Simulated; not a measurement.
## BAs, response to strain

Consider BAs in the zinc blende structure (space group F-43m, No. 216; a = 4.784 Å). Axes: x, y, z lie along the cube axes.

Strains are applied to the cell and any free atomic positions relax.

The values are results of an electronic-structure code, r2SCAN, PAW, cutoff 500 eV, no SOC, not measurements.

Notes on the quantities. energy relative to the base: free energy F.

```tsv
case	energy relative to the base	shortest interatomic distance
base	0 meV/atom	2.071 Å
tensor shear ε_xy = +1.14 %	+3.5 meV/atom	2.061 Å
tensor shear ε_xy = +0.29 %	+0.2 meV/atom	2.069 Å
tensor shear ε_xy = +1.43 %	(withheld)	(withheld)
tensor shear ε_xy = +1.71 %	+7.9 meV/atom	2.056 Å
tensor shear ε_xy = +0.86 %	+2.0 meV/atom	2.064 Å
tensor shear ε_xy = +2.00 %	+11 meV/atom	2.053 Å
tensor shear ε_xy = +0.57 %	+0.9 meV/atom	2.066 Å
```

**Question.** Complete the table.

**Answer.** 
- tensor shear ε_xy = +1.43 %, energy relative to the base: +5.5 meV/atom
- tensor shear ε_xy = +1.43 %, shortest interatomic distance: 2.058 Å

No phonon test of stability was made.
